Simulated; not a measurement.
A user runs the unnamed code on the (100) slab of FeNi3 (cut from a parent of space group no. 221; 12 atoms in the cell) and asks whether the run is sound. The aim is a self-consistent single point with DFT, PBE, plane waves, PAW files.

Cell that was meant: a = 3.5704 Å, b = 3.5704 Å, c = 24.7761 Å, α = 90.00°, β = 90.00°, γ = 90.00°.

Part of the input:

Unnamed-code input:
```yaml
    - [0.000000, 3.570448, 0.000000]
    - [0.000000, 0.000000, 24.776100]
  atoms:
    - { symbol: Fe, position_ang: [0.000000, 0.000000, 9.755193] }
    - { symbol: Fe, position_ang: [0.000000, 0.000000, 13.265694] }
    - { symbol: Fe, position_ang: [0.000000, 0.000000, 16.776096] }
    - { symbol: Ni, position_ang: [1.785224, 1.785224, 9.755193] }
    - { symbol: Ni, position_ang: [0.000000, 1.785224, 8.000004] }
    - { symbol: Ni, position_ang: [1.785224, 0.000000, 8.000004] }
    - { symbol: Ni, position_ang: [1.785224, 1.785224, 13.265694] }
    - { symbol: Ni, position_ang: [0.000000, 1.785224, 11.510505] }
    - { symbol: Ni, position_ang: [1.785224, 0.000000, 11.510505] }
    - { symbol: Ni, position_ang: [1.785224, 1.785224, 16.776096] }
    - { symbol: Ni, position_ang: [0.000000, 1.785224, 15.020907] }
    - { symbol: Ni, position_ang: [1.785224, 0.000000, 15.020907] }
basis:
  ecutwfc: 420.0 eV
kpoints:
[...]
hamiltonian:
  xc: pbe
  pseudopotentials: { paw: { folder: ./paw }, kind: paw }
scf:
  occupations: { method: cold, width: 0.272 eV }
output:
  forces: true
```

The program printed (abridged):

```
WARN dft: RAYON_NUM_THREADS=1 ignored (pool sized by the plan → 1); use --threads N
Pseudopotentials: kind: paw
   [... lines left out ...]
Bands: 126, of which v1, the nominal top of the filled ones, is band 105 counted from 1 (104 counted from 0)
Symmetry: 8 space group operations
Space group: P4mm (ITA 99), of the structure as read, at distance tolerance 6.8e-5 Å
k-points: 15 of 81
Initial density: superposition of atomic densities (neutral atoms: chi_scale 0, normalization atom)
Initial wavefunctions: pseudopotential atomic-orbital guess
Eigensolver: davidson
Functional: x = pbe(κ = 0.804, μ = 0.2195149727645171), c = pbe(β = 0.06672455060314922)
SCF iter   1: F=—  HF=-65997.673410 eV  |F-HF|=—  |Δ(HF+E_count)|=         —  Δρ=1.63e-1  dr2=3.26e2  ethr=3.10e-3  ⟨swp⟩=9.2  Hψ=8424  notcnv=0
all-band conjugate gradients solve this SCF's bands
preconditioner: auto → LDOS
SCF iter   2: F=—  HF=-65997.372831 eV  |F-HF|=—  |Δ(HF+E_count)|=   3.01e-1  S|Δr|=    0.00e0  Δρ=1.02e-1  dr2=6.19e1  ethr=3.10e-3  ⟨swp⟩=3.3  Hψ=4552  notcnv=0  defer=89
   [... lines left out ...]
SCF iter  18: F=—  HF=-65992.633527 eV  |F-HF|=—  |Δ(HF+E_count)|=   1.62e-6  S|Δr|=    0.00e0  Δρ=1.85e-5  dr2=1.44e-6  ethr=1.26e-9  ⟨swp⟩=1.2  Hψ=1866  notcnv=0  defer=95
SCF iter  19: F=—  HF=-65992.633528 eV  |F-HF|=—  |Δ(HF+E_count)|=   1.27e-6  S|Δr|=    0.00e0  Δρ=8.89e-6  dr2=3.24e-7  ethr=6.84e-10  ⟨swp⟩=1.3  Hψ=1864  notcnv=0  defer=95
SCF iter  20: F=-65992.633528 eV  HF=-65992.633528 eV  |F-HF|=2.55e-7  |Δ(HF+E_count)|=   2.21e-7  S|Δr|=    0.00e0  Δρ=3.94e-6  dr2=5.71e-8  ethr=4.76e-11  ⟨swp⟩=12.9  Hψ=8570  notcnv=0
SCF 1 converged in 20 iterations: F = -65992.633528 eV  dr2 = 5.71e-8
Stability not checked (fill_not_monotonic)
Free energy (F): -65992.633528 eV
Internal energy: -65992.551789 eV  (E = F + TS)
E sigma→0 (E₀):  -65992.606282 eV
Entropy (-TS):   -0.081739 eV (-6.812 meV/atom)
Fermi energy:    4.740176 eV
--- Forces (eV/Å), atoms counted from 1 ---
  atom   1  Fe    -0.00000000     0.00000000    -0.78470005
  atom   2  Fe    -0.00000000     0.00000000    -0.01741143
  atom   3  Fe     0.00000000     0.00000000    -0.65081653
   [... lines left out ...]
  atom  12  Ni     0.00000000     0.00000000     0.30246529
--- Stress (GPa, compression-positive) ---
       -6.312258       0.000000       0.000000
        0.000000      -6.312258       0.000000
        0.000000       0.000000      -3.936369
  P = ⅓ Tr σ = -5.5203 GPa (-55.203 kbar)
  The stress holds the Pulay correction. Without it, at fixed plane waves, as pw.x and ABINIT print it: P = -5.5704 GPa
```

Q: Can these results be used? Check the input.

A: The run is not sound. The fault is no spin polarisation for a cell with magnetic atoms. A run without spin cannot form moments, so any exchange energy of the magnetic state is missed. To fix it, switch spin polarisation on and give starting moments. The run converged in 20 iterations without an error; against the sound input the free energy goes up by 306 meV/atom, the largest force goes from 0.838 to 0.809 eV/Å and the net moment of 1.24 μB/atom is absent without spin.

The sound input has magnetization.spin_polarized: default → true; starting moments 4 4 4 2 2 2 2 2 2 2 2 2 μB.

With that input, the run converged in 31 iterations: free energy E − TS (on the zero of these files) -65996.3091 eV; Fermi level (on the code's own zero) 4.97 eV; pressure averaged over the cell with its vacuum -2.35 GPa; largest force (vector length) 0.838 eV/Å; size of the cell's spin moment 14.86 μB (DFT, PBE, plane waves, PAW files).

On the sound input: the starting cell comes from a database of computed structures (which also holds hypothetical and non-ambient phases and stackings), without a prior relaxation at this level. The slab is cut from that crystal, and its faces are unrelaxed. Its lattice was rescaled in the plane by a random factor within 2.5 % of one. The magnetic order is the one reached from the typed start; others were not searched systematically. The two faces of this cut differ, and no dipole correction was used.

These are the values that this program gave, and no reference: magnetic slabs can end in a higher state. The run with spin probably did so: its energy stood near -65996.52 eV, almost converged, before it settled at -65996.31 eV. The energy gained by spin polarisation may thus be somewhat larger than the difference given here.
